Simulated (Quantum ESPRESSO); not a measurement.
**Worked example: self-consistent single point of MgCu2 (Fd-3m, 6 atoms in the cell) in Quantum ESPRESSO**

Method of the run: PBEsol, GBRV 1.5 ultrasoft (PBESOL) pseudopotentials (plane waves; Quantum ESPRESSO).

Input as run:

```fortran
&CONTROL
 calculation = 'scf',
 prefix = 'pwscf',
 outdir = './tmp/',
 pseudo_dir = './',
 tprnfor = .true.,
 tstress = .true.,
/
&SYSTEM
 ibrav = 2,
 A = 6.96234000,
 nat = 6,
 ntyp = 2,
 ecutwfc = 50,
 ecutrho = 400,
 occupations = 'smearing',
 smearing = 'gauss',
 degauss = 0.019992,
/
&ELECTRONS
 conv_thr = 1.0d-9,
/
ATOMIC_SPECIES
Mg    24.3050  mg_pbesol_v1.4.uspp.F.UPF
Cu    63.5460  cu_pbesol_v1.2.uspp.F.UPF
ATOMIC_POSITIONS {crystal}
Mg    0.00000000    0.00000000    0.00000000
Mg    0.25000000    0.25000000    0.25000000
Cu    0.62500000    0.12500000    0.62500000
Cu    0.62500000    0.62500000    0.62500000
Cu    0.12500000    0.62500000    0.62500000
Cu    0.62500000    0.62500000    0.12500000
K_POINTS {automatic}
6 6 6  0 0 0
```

Output (repeated stretches shortened):

```
     G-vector sticks info
     --------------------
     sticks:   dense  smooth     PW     G-vecs:    dense   smooth      PW
     Sum        2395    1189    349                76849    27317    4285

     bravais-lattice index     =            2
     lattice parameter (alat)  =      13.1569  a.u.
     unit-cell volume          =     569.3801 (a.u.)^3
     number of atoms/cell      =            6
     number of atomic types    =            2
     number of electrons       =        96.00
     number of Kohn-Sham states=           58
     kinetic-energy cutoff     =      50.0000  Ry
     charge density cutoff     =     400.0000  Ry
     scf convergence threshold =      1.0E-09
     mixing beta               =       0.7000
     number of iterations used =            8  plain     mixing
     Exchange-correlation= SLA  PW   PSX  PSC
                           (   1   4  10   8   0   0   0)

     crystal axes: (cart. coord. in units of alat)
               a(1) = (  -0.500000   0.000000   0.500000 )
               a(2) = (   0.000000   0.500000   0.500000 )
               a(3) = (  -0.500000   0.500000   0.000000 )

     reciprocal axes: (cart. coord. in units 2 pi/alat)
               b(1) = ( -1.000000 -1.000000  1.000000 )
               b(2) = (  1.000000  1.000000  1.000000 )
               b(3) = ( -1.000000  1.000000 -1.000000 )

     ./mg_pbesol_v1.4.uspp.F.UPF
     Pseudo is Ultrasoft, Zval = 10.0
     Using radial grid of  821 points,  7 beta functions with:
     Q(r) pseudized with  8 coefficients,  rinner =    1.200   1.200   1.200
                                                       1.200   1.200

     ./cu_pbesol_v1.2.uspp.F.UPF
     Pseudo is Ultrasoft + core correction, Zval = 19.0
     Using radial grid of  867 points,  6 beta functions with:
     Q(r) pseudized with  8 coefficients,  rinner =    1.150   1.150   1.150
                                                       1.150   1.150

     atomic species   valence    mass     pseudopotential
     Mg               10.00    24.30500     Mg( 1.00)
     Cu               19.00    63.54600     Cu( 1.00)

     48 Sym. Ops., with inversion, found (24 have fractional translation)

   Cartesian axes

     site n.     atom                  positions (alat units)
         1        Mg     tau(   1) = (   0.0000000   0.0000000   0.0000000  )
         2        Mg     tau(   2) = (  -0.2500000   0.2500000   0.2500000  )
         3        Cu     tau(   3) = (  -0.6250000   0.3750000   0.3750000  )
         4        Cu     tau(   4) = (  -0.6250000   0.6250000   0.6250000  )
         5        Cu     tau(   5) = (  -0.3750000   0.6250000   0.3750000  )
         6        Cu     tau(   6) = (  -0.3750000   0.3750000   0.6250000  )

     number of k points=    16  Gaussian smearing, width (Ry)=  0.0200
                       cart. coord. in units 2pi/alat
        k(    1) = (   0.0000000   0.0000000   0.0000000), wk =   0.0092593
        k(    2) = (  -0.1666667   0.1666667  -0.1666667), wk =   0.0740741
        k(    3) = (  -0.3333333   0.3333333  -0.3333333), wk =   0.0740741
   [... 13 lines left out ...]

     Dense  grid:    76849 G-vectors     FFT dimensions: (  60,  60,  60)

     Smooth grid:    27317 G-vectors     FFT dimensions: (  48,  48,  48)

     Initial potential from superposition of free atoms

     starting charge      91.3995, renormalised to      96.0000

     Self-consistent Calculation

     iteration #  1     ecut=    50.00 Ry     beta= 0.70
     Davidson diagonalization with overlap
     ethr =  1.00E-02,  avg # of iterations =  6.1

     total energy              =   -1847.82891051 Ry
     estimated scf accuracy    <      24.23555069 Ry

     iteration #  2     ecut=    50.00 Ry     beta= 0.70
     Davidson diagonalization with overlap
     ethr =  1.00E-02,  avg # of iterations =  3.0

     total energy              =   -1860.00760871 Ry
     estimated scf accuracy    <      62.11798034 Ry

     iteration #  3     ecut=    50.00 Ry     beta= 0.70
     Davidson diagonalization with overlap
     ethr =  1.00E-02,  avg # of iterations =  2.2

     total energy              =   -1863.55976426 Ry
     estimated scf accuracy    <       6.78930130 Ry

   [... 10 blocks of this kind left out ...]

     iteration # 14     ecut=    50.00 Ry     beta= 0.70
     Davidson diagonalization with overlap
     ethr =  5.77E-11,  avg # of iterations =  1.8

     total energy              =   -1864.34263631 Ry
     estimated scf accuracy    <          1.7E-09 Ry

     iteration # 15     ecut=    50.00 Ry     beta= 0.70
     Davidson diagonalization with overlap
     ethr =  1.72E-12,  avg # of iterations =  2.5

     End of self-consistent calculation

          k = 0.0000 0.0000 0.0000 (  3479 PWs)   bands (ev):

  -100.4462-100.4300-100.4300-100.4300 -63.2548 -63.2502 -58.0530 -58.0085
   -58.0085 -58.0085 -57.9957 -57.9957 -57.9485 -57.9485 -57.9485 -57.9128
   -57.9128 -57.9128 -30.2270 -30.2270 -30.2270 -30.2096 -30.2096 -30.2096
   [... 5 lines left out ...]

          k =-0.1667 0.1667-0.1667 (  3407 PWs)   bands (ev):

  -100.4454-100.4308-100.4300-100.4300 -63.2545 -63.2505 -58.0472 -58.0064
   -58.0061 -58.0061 -57.9941 -57.9941 -57.9513 -57.9513 -57.9484 -57.9207
   -57.9139 -57.9139 -30.2274 -30.2274 -30.2267 -30.2099 -30.2091 -30.2091
   [... 5 lines left out ...]

   [... 14 blocks of this kind left out ...]

     the Fermi energy is    11.9260 ev

!    total energy              =   -1864.34263631 Ry
     estimated scf accuracy    <          1.3E-10 Ry
     smearing contrib. (-TS)   =      -0.00923736 Ry
     internal energy E=F+TS    =   -1864.33339896 Ry

     The total energy is F=E-TS. E is the sum of the following terms:
     one-electron contribution =   -1483.99284450 Ry
     hartree contribution      =     776.05397883 Ry
     xc contribution           =    -186.83913823 Ry
     ewald contribution        =    -969.55539505 Ry

     convergence has been achieved in  15 iterations

     Forces acting on atoms (cartesian axes, Ry/au):

     atom    1 type  1   force =     0.00000000    0.00000000    0.00000000
   [... zero for the other atoms too ...]

     Total force =     0.000000     Total SCF correction =     0.000000

          total   stress  (Ry/bohr**3)                   (kbar)     P=      -15.61
  -0.00010608   0.00000000   0.00000000          -15.61        0.00        0.00
   0.00000000  -0.00010608  -0.00000000            0.00      -15.61       -0.00
   0.00000000  -0.00000000  -0.00010608            0.00       -0.00      -15.61

   JOB DONE.
```

The run converged in 15 iterations.

The starting cell comes from a database of computed structures (which also holds hypothetical and non-ambient phases and stackings), without a prior relaxation at this level. Spin polarisation is off.

Cost on one core of a shared machine: roughly 3 min.
